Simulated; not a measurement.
An H-capped Si nanowire along [110], 8 atoms a period besides the caps, stretched and compressed along its axis from its relaxed period of 3.883 Å, atoms relaxed at each length.

The numbers are results of PBE (plane waves to 420 eV, PAW), not measurements. Mesh 1×1×8. No spin polarisation. Isolated but for its images some 11 Å away. An idealised model, cut from the bulk lattice. Symmetry and one short period hold its shape; lower forms weren't sought. Buckling under compression is shut out by symmetry and the short period. Energies are free energies at a Fermi–Dirac width of 0.02 eV, from the unstrained cell.

| strain (%) | energy (meV a period) | axial force (nN) | PBE gap (eV) |
|---|---|---|---|
| -3.0 | +83 | -2.32 | 2.07 |
| -1.5 | +20 | -1.13 | 2.05 |
| 0.0 | 0 | 0.00 | 2.02 |
| +1.5 | +19 | +1.03 | 1.97 |
| +3.0 | +76 | +2.05 | 1.93 |
| +6.0 | +292 | +3.83 | 1.83 |

The slope of the force at zero strain is 72 nN.
